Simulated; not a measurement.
## Rocksalt-type TlBr under load (space group R-3m): band-edge transport data

Given (a distorted rocksalt cell, not the CsCl-type phase that TlBr usually takes):

```xyz
2
Lattice="0.2707 3.4282 3.4282 3.4282 0.2707 3.4282 3.4282 3.4282 0.2707" Properties=species:S:1:pos:R:3 pbc="T T T"
Tl     0.0000     0.0000     0.0000
Br     3.5636     3.5636     3.5636
```

Method: PBEsol with spin-orbit coupling, rigid bands (plane waves, PAW). Condition of this run: uniaxial stress along [111] of -1 GPa (compression positive) (the target of the relaxation). Geometry: cell and atoms relaxed with PBEsol, then loaded as said.

```json
{
 "band_gap": "1.27 eV",
 "electron conductivity mass (300 K, dilute)": "0.31 mₑ",
 "hole conductivity mass (300 K, dilute)": "0.37 mₑ",
 "effective density of states N_c (300 K)": "1.3e19 cm⁻³",
 "effective density of states N_v (300 K)": "5.4e18 cm⁻³",
 "density_of_states_mass_electrons": "0.64 mₑ",
 "density_of_states_mass_holes": "0.36 mₑ",
 "Seebeck coefficient, n-type 1e19 cm⁻³, 300 K": "-241 μV/K",
 "best n-type power factor at 300 K for τ = 10 fs (along x, y or z, which are equal by symmetry; densities from 1e16 to 1e21 cm⁻³ tried, whether or not they can be reached)": "6.7 μW/(cm·K²) at 3e19 cm⁻³",
 "Seebeck coefficient, p-type 1e19 cm⁻³, 300 K": "176 μV/K"
}
```

Rigid bands; masses and Seebeck coefficients take one relaxation time τ for all states and one kind of carrier; polarons and phonon drag are left out.
